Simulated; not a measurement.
Input:

```xyz
2
Lattice="2.8818 0.0000 0.0000 0.0000 2.8818 0.0000 0.0000 0.0000 3.5382" Properties=species:S:1:pos:R:3 pbc="T T T"
Mn     0.0000     0.0000     0.0000
Pt     1.4409     1.4409     1.7691
```

Spin-polarised, with starting moments of sign Mn+ Pt+.

The values are results of PBEsol (PAW, no spin-orbit coupling), not measurements. k-mesh 20×20×17 (Γ-centred); smearing 0.1 eV (Fermi–Dirac).

Predict the band gap, pressure and largest site moment.

The band gap is zero and the pressure (mean of the normal stresses, compression positive) is -3.9 GPa. The largest site moment comes out as 3.74 μB.

The magnetic state is the one reached from the starting moments; the real material's order can differ, and small cells can't hold many antiferromagnetic ones. The cells carry an imposed strain or load. No phonon test of stability was made. The cell was made from MnPt (space group P4/mmm, No. 123; ferromagnetic) by this change: isotropic strain +0.78 %.
